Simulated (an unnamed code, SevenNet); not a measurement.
## BeSO₄ (I-4, No. 82): c axis length by level of theory

No measured value is used here.

```csv
level (code),value (Å)
SevenNet-0 (SevenNet),6.931
LDA (unnamed code),6.865
PBE (unnamed code),6.976
PBE-D4 (unnamed code),6.954
r²SCAN (unnamed code),6.915
r²SCAN-D4 (unnamed code),6.906
r²SCAN+rVV10 (unnamed code),6.911
```

The unnamed code's density-functional and Hartree–Fock values are scalar-relativistic unless marked +SOC, with PAW data made under PBE.

Machine-learned potentials (SevenNet-0) are trained on DFT data, which may include these solids.

The unnamed code is a first-principles code.
